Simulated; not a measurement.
**TiAl (0 0 1) on hexagonal La2O3 (0 0 1), one O vacancy in the substrate at each interface (film strained to the substrate, started from cuts of the bulks and a machine-learned relaxation)**

A periodic stack without vacuum, TiAl (0 0 1) on hexagonal La2O3 (0 0 1), one O vacancy in the substrate at each interface (film strained to the substrate, started from cuts of the bulks and a machine-learned relaxation): substrate slab La12O22, film Ti15Al10, surface cells [[0, -1], [3, 1]] and [[1, -1], [3, 2]], film strained by -1.4 and +2.5 %, outermost planes O/O and Ti/Ti as cut, which need not be the usual terminations and can put a slab off its formula.

The start was prepared with a machine-learned potential, and the result is one local minimum, with the in-plane cell held and forces under 0.04 eV/Å; the film can end far from its bulk form.

Level of theory: PBE (plane waves to 420 eV, PAW). No spin–orbit coupling; the runs are not spin-polarised; PBE gaps are too small against experiment. Its k-point mesh 7×3×1, Fermi–Dirac width 0.05 eV.

interface area: 40.3 Å²
period: 24.21 Å
gaps between the outermost planes at the two interfaces: 1.00 and 0.81 Å
La–Ti contacts across the interfaces within 1.22 times the sum of covalent radii: 20, mean 3.89 Å
O–Ti contacts across the interfaces within 1.22 times the sum of covalent radii: 12, mean 1.93 Å

```
CELL_PARAMETERS angstrom
      3.94019     0.00016    -0.06678
      1.97045    10.23809     0.02208
      0.06126     2.68838    24.22431
ATOMIC_POSITIONS crystal
  La 0.48057 0.06803 0.24352
  La 0.81694 0.38421 0.22989
  La 0.16477 0.70388 0.23958
  La 0.93956 0.21311 0.10796
  La 0.22378 0.54898 0.11434
  La 0.54108 0.88871 0.11765
  O  0.05990 0.02097 0.16960
  O  0.37400 0.27555 0.18016
  O  0.70136 0.60776 0.19425
  O  0.49328 0.11148 0.06532
  O  0.78266 0.43351 0.11289
  O  0.10069 0.77009 0.13157
  O  0.05398 0.61751 0.02059
  O  0.42381 0.84357 0.02391
  La 0.55128 0.96389 0.50546
  La 0.87964 0.29586 0.49511
  La 0.22996 0.64331 0.49810
  La 0.97174 0.11395 0.37803
  La 0.29090 0.46121 0.37405
  La 0.63559 0.79683 0.36696
  O  0.08869 0.89336 0.44725
  O  0.45662 0.15611 0.45183
  O  0.72297 0.64556 0.44812
  O  0.51530 0.02151 0.34652
  O  0.85024 0.34458 0.38665
  O  0.18737 0.68928 0.34345
  O  0.93901 0.16716 0.27881
  O  0.28120 0.46590 0.27504
  O  0.60886 0.83212 0.26184
  O  0.61943 0.33504 0.58388
  O  0.01986 0.55400 0.58343
  O  0.00730 0.06725 0.54735
  O  0.31853 0.42563 0.47413
  O  0.42586 0.76620 0.57876
  Ti 0.44645 0.23109 0.64079
  Ti 0.82766 0.43605 0.63282
  Ti 0.23015 0.64124 0.63663
  Ti 0.61663 0.83314 0.64070
  Ti 0.02701 0.03639 0.62519
  Al 0.54984 0.01086 0.71939
  Al 0.94972 0.20883 0.71913
  Al 0.34705 0.41367 0.71925
  Al 0.75309 0.60990 0.72031
  Al 0.14643 0.81739 0.72033
  Ti 0.46560 0.18810 0.79847
  Ti 0.87002 0.38475 0.80489
  Ti 0.27119 0.58931 0.80363
  Ti 0.66772 0.79260 0.80117
  Ti 0.06519 0.99105 0.80752
  Al 0.58485 0.96961 0.88799
  Al 0.98530 0.16523 0.88775
  Al 0.39070 0.35753 0.88513
  Al 0.78776 0.57019 0.88441
  Al 0.18820 0.76840 0.88693
  Ti 0.48694 0.15160 0.98731
  Ti 0.90186 0.34422 0.96182
  Ti 0.29908 0.53951 0.96324
  Ti 0.71091 0.74122 0.97359
  Ti 0.11834 0.94671 0.96791
```
